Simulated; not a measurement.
A structure of Al0.125Ga0.875N (wurtzite type, (0001) cell of 16 atoms) strained to GaN (held in plane at the lattice of GaN; the alloy is one fixed pattern in a 16-atom cell, repeated, and so ordered) off equilibrium:

```xyz
16
Lattice="6.4363 0.0000 0.0000 -3.2181 5.5740 0.0000 0.0000 0.0000 5.2034" Properties=species:S:1:pos:R:3 pbc="T T T"
Ga     0.0000     1.8580     0.0000
Al    -1.6091     4.6450     0.0000
Ga     3.2181     1.8580     0.0000
Ga     1.6091     4.6450     0.0000
N      0.0000     1.8580     1.9565
N     -1.6091     4.6450     1.9565
N      3.2181     1.8580     1.9565
N      1.6091     4.6450     1.9565
Ga     1.6091     0.9290     2.6017
Ga     0.0000     3.7160     2.6017
Ga     4.8272     0.9290     2.6017
Ga     3.2181     3.7160     2.6017
N      1.6091     0.9290     4.5582
N      0.0000     3.7160     4.5582
N      4.8272     0.9290     4.5582
N      3.2181     3.7160     4.5582
```

Computed with PBE (plane waves to 420 eV, PAW). Spin–orbit coupling is left out. Its k-point mesh 6×6×6, Fermi–Dirac width 0.01 eV.

Question: What forces act on the atoms (eV/Å, in the order given), and what is the pressure?

Answer: 
```csv
atom,Fx,Fy,Fz
Ga1,0.029,0.017,-0.134
Al2,0.000,0.000,-0.167
Ga3,-0.029,0.017,-0.134
Ga4,0.000,-0.033,-0.134
N5,-0.001,0.000,0.126
N6,0.000,0.000,-0.829
N7,0.001,0.000,0.126
N8,0.000,0.001,0.126
Ga9,0.000,0.016,-0.095
Ga10,0.014,-0.008,-0.095
Ga11,0.000,0.000,-0.114
Ga12,-0.014,-0.008,-0.095
N13,0.000,-0.858,0.437
N14,-0.743,0.429,0.437
N15,0.000,0.000,0.106
N16,0.743,0.429,0.437
```

Pressure: -0.62 GPa.
